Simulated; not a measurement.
Step 1 of the relaxation of Mg interstitial in silicon, charge +2: positions (Å) and forces (eV/Å). All values below come from PBE, PAW (plane waves to 420 eV). 2×2×2 shifted k-points, no spin polarisation. The relaxation began from host sites, with small random moves. Other starts of this defect can end lower.

```
65
Lattice="10.9400 0.0000 0.0000 0.0000 10.9400 0.0000 0.0000 0.0000 10.9400" Properties=species:S:1:pos:R:3:forces:R:3 pbc="T T T"
Si    -0.0043     0.0014    -0.0078    0.0945    0.0126    0.1146
Si    -0.0079     2.7332     2.7389   -0.0665   -0.1767   -0.3484
Si     1.3704     1.3675     1.3760   -0.0704    0.0117   -0.1619
Si     1.3472     4.1258     4.0511   -0.6477   -0.1449    0.4306
Si     2.7385    -0.0006     2.7267    0.0410    0.2308    0.2944
Si     2.7325     2.7430    -0.0032   -0.2619   -0.2952    0.0345
Si     4.1311     1.3958     4.1470   -0.2062   -0.6105   -0.7275
Si     4.0479     4.1082     1.3916    0.6885   -0.0580   -0.9713
Si    -0.0034    -0.0077     5.4669    0.0595    0.0944    0.0660
Si    -0.0054     2.7346     8.1978    0.0375   -0.0685    0.1367
Si     1.3728     1.3741     6.8343   -0.2358   -0.1305    0.0555
Si     1.3599     4.1022     9.5678    0.0474    0.0150   -0.0214
Si     2.7325     0.0082     8.2022    0.0487   -0.0489    0.1089
Si     2.6949     2.7532     5.4292   -1.0601   -1.1874    1.4642
Si     4.1111     1.3656     9.5744   -0.1691    0.1258   -0.0229
Si     4.1248     4.1270     6.7875   -0.4387   -0.2275    1.2274
Si    -0.0046     5.4747    -0.0062    0.0632   -0.0716    0.0430
Si    -0.0057     8.2020     2.7413    0.0766    0.0516   -0.0669
Si     1.3734     6.8426     1.3630   -0.0669   -0.0829    0.1609
Si     1.3593     9.5710     4.1059    0.2190   -0.0171   -0.1038
Si     2.7720     5.4503     2.7780   -2.0112    2.3133   -1.9494
Si     2.7265     8.2025    -0.0013    0.2448    0.0843    0.0792
Si     4.1329     6.8314     4.1539   -0.3456    1.2322   -0.6726
Si     4.1016     9.5732     1.3764   -0.0751   -0.0635   -0.1307
Si     0.0044     5.4764     5.4655   -0.0392    0.0750    0.1218
Si    -0.0024     8.2129     8.2013    0.0114   -0.0899    0.0129
Si     1.3667     6.8411     6.8293    0.0029    0.0159    0.1235
Si     1.3707     9.5664     9.5783   -0.1738    0.1277   -0.1240
Si     2.7263     5.4711     8.2028    0.0831    0.0918   -0.1372
Si     2.7426     8.2028     5.4743   -0.2682    0.0909    0.1283
Si     4.1023     6.8403     9.5810   -0.0769   -0.1165   -0.1073
Si     4.0980     9.5792     6.8415    0.0744   -0.0114   -0.0527
Si     5.4615    -0.0004    -0.0029    0.0877   -0.1117    0.0402
Si     5.5017     2.7812     2.7135    0.5899   -1.4972   -0.9658
Si     6.8334     1.3601     1.3643    0.1270   -0.0117   -0.2019
Si     6.8754     4.0867     4.0587    0.1684    0.5211    0.5541
Si     8.2001    -0.0027     2.7280    0.1443    0.0353    0.0801
Si     8.2004     2.7414    -0.0043    0.0318   -0.0480    0.0741
Si     9.5719     1.3645     4.1110   -0.0600    0.0278   -0.0774
Si     9.5695     4.1099     1.3633    0.0663   -0.1062    0.0039
Si     5.4686     0.0076     5.4746    0.3006   -0.1227    0.2166
Si     5.4612     2.7334     8.2040    0.2330    0.0463   -0.1931
Si     6.8413     1.3747     6.8337   -0.0291   -0.0404    0.0902
Si     6.8447     4.1079     9.5719   -0.2645   -0.1134   -0.0379
Si     8.2127     0.0035     8.2018   -0.1578    0.0089    0.0456
Si     8.2038     2.7429     5.4659    0.0471   -0.2043    0.1816
Si     9.5642     1.3652     9.5752    0.0819   -0.0045   -0.0609
Si     9.5786     4.0973     6.8415   -0.0589    0.1269   -0.1808
Si     5.4640     5.4637    -0.0023    0.0279    0.1003    0.2414
Si     5.4740     8.2070     2.7272    0.1255   -0.1376    0.0371
Si     6.8432     6.8310     1.3701   -0.0703    0.0438   -0.1252
Si     6.8459     9.5732     4.0994   -0.2099    0.0273    0.0434
Si     8.2125     5.4701     2.7300    0.1194    0.3003   -0.1380
Si     8.2072     8.2131    -0.0033   -0.0322   -0.1649    0.0681
Si     9.5741     6.8458     4.1055   -0.0746   -0.1554   -0.0058
Si     9.5741     9.5691     1.3593    0.0237    0.0548   -0.0255
Si     5.4566     5.5284     5.4731    2.1435    0.4856    1.1992
Si     5.4621     8.2051     8.2092    0.0296    0.0433    0.0140
Si     6.8416     6.8370     6.8455    0.1028    0.2693    0.2034
Si     6.8441     9.5673     9.5757   -0.0072    0.1298   -0.1029
Si     8.1990     5.4638     8.2025    0.1392   -0.0148    0.0060
Si     8.1978     8.1996     5.4706    0.1048    0.1205    0.0113
Si     9.5648     6.8384     9.5680    0.0428    0.1609   -0.0417
Si     9.5696     9.5796     6.8422   -0.0142   -0.1069    0.0066
Mg     4.0911     4.1530     4.1328    0.6622   -0.8346    0.0356
```

The cell's energy here lies 1.17 eV above the relaxed end, reached after 5 steps.
